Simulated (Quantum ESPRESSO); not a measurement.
Input and output of a self-consistent single point for KCl (Fm-3m, 2 atoms in the cell) (Quantum ESPRESSO).

Computed with LDA (PZ), GBRV 1.5 ultrasoft (LDA) pseudopotentials (plane waves; Quantum ESPRESSO 7.5).

```yaml
crystal:
  lattice:
    - [0.00000, 3.14187, 3.14187]
    - [3.14187, 0.00000, 3.14187]
    - [3.14187, 3.14187, 0.00000]
  atoms:
    - { symbol: K, position: [0.00000, 0.00000, 0.00000] }
    - { symbol: Cl, position: [0.50000, 0.50000, 0.50000] }
```

Reference input (self-consistent single point, DFT, PBEsol, plane waves, GBRV 1.5 ultrasoft (PBESOL) pseudopotentials): ecutwfc = 40 Ry; ecutrho = 200 Ry; occupations = smearing; smearing = fermi-dirac; degauss = 0.000734986 Ry; potentials = {K: k_pbesol_v1.4.uspp.F.UPF, Cl: cl_pbesol_v1.4.uspp.F.UPF}; K_POINTS = automatic 5 5 5 0 0 0; conv_thr = 1e-11 Ry; mixing_beta = 0.7. This run's input differs from it in these lines:

```diff
@@ -24,4 +24,4 @@
 ATOMIC_SPECIES
-K     39.0983  k_pbesol_v1.4.uspp.F.UPF
-Cl    35.4500  cl_pbesol_v1.4.uspp.F.UPF
+K     39.0983  k_lda_v1.4.uspp.F.UPF
+Cl    35.4500  cl_lda_v1.4.uspp.F.UPF
 ATOMIC_POSITIONS {crystal}
```

Log, with long lists cut:

```
     Self-consistent Calculation

     iteration #  1     ecut=    40.00 Ry     beta= 0.70

     Threshold (ethr) on eigenvalues was too large:
     Diagonalizing with lowered threshold

     negative rho (up, down):  1.420E-02 0.000E+00

     total energy              =     -90.50488436 Ry
     estimated scf accuracy    <       0.09569423 Ry

     iteration #  2     ecut=    40.00 Ry     beta= 0.70

     negative rho (up, down):  1.369E-02 0.000E+00

     total energy              =     -90.53459328 Ry
     estimated scf accuracy    <       0.01693141 Ry

     iteration #  3     ecut=    40.00 Ry     beta= 0.70

     negative rho (up, down):  1.356E-02 0.000E+00

     total energy              =     -90.53851095 Ry
     estimated scf accuracy    <       0.00038383 Ry

   [... 6 blocks of this kind left out ...]

     iteration # 10     ecut=    40.00 Ry     beta= 0.70

     negative rho (up, down):  1.350E-02 0.000E+00

     total energy              =     -90.53886164 Ry
     estimated scf accuracy    <          7.1E-11 Ry

     iteration # 11     ecut=    40.00 Ry     beta= 0.70

     negative rho (up, down):  1.350E-02 0.000E+00
     End of self-consistent calculation

     the Fermi energy is     1.6375 ev

!    total energy              =     -90.53886164 Ry
     estimated scf accuracy    <          7.0E-12 Ry
     smearing contrib. (-TS)   =       0.00000000 Ry
     internal energy E=F+TS    =     -90.53886164 Ry

     convergence has been achieved in  11 iterations

     negative rho (up, down):  1.350E-02 0.000E+00

     Forces acting on atoms (cartesian axes, Ry/au):

     atom    1 type  1   force =     0.00000000    0.00000000   -0.00000000
     atom    2 type  2   force =    -0.00000000   -0.00000000    0.00000000

     Total force =     0.000000     Total SCF correction =     0.000000

     negative rho (up, down):  1.350E-02 0.000E+00
          total   stress  (Ry/bohr**3)                   (kbar)     P=      -25.79
  -0.00017531  -0.00000000  -0.00000000          -25.79       -0.00       -0.00
  -0.00000000  -0.00017531  -0.00000000           -0.00      -25.79       -0.00
  -0.00000000  -0.00000000  -0.00017531           -0.00       -0.00      -25.79

   JOB DONE.
```

The run converged in 11 iterations. Against the reference run the pressure goes from -0.99 to -2.58 GPa and the gap on the mesh goes from 5.040 to 4.755 eV.

The starting cell comes from a database of computed structures (which also holds hypothetical and non-ambient phases and stackings), without a prior relaxation at this level.
